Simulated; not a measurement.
# One structure in several materials: (11-20) film, 4 layers, bare

All values below come from PBE (plane waves to 420 eV, PAW).

Model cells with vacuum, each cut from its own PBE crystal and relaxed in the symmetry of the start; in-plane lattice held, smallest surface cell. Spin was allowed only where a name says so.

Scalar-relativistic, no spin-orbit coupling.

```csv
material,gap (eV)
"SiC (wurtzite, 2H)",___
"BN (wurtzite, the less common polytype)",3.93
GaN (wurtzite),1.69
AlN (wurtzite),___
```

**Question.** Fill in the missing entries.

**Answer.** 
- SiC (wurtzite, 2H), gap (eV): 1.62
- AlN (wurtzite), gap (eV): 2.76
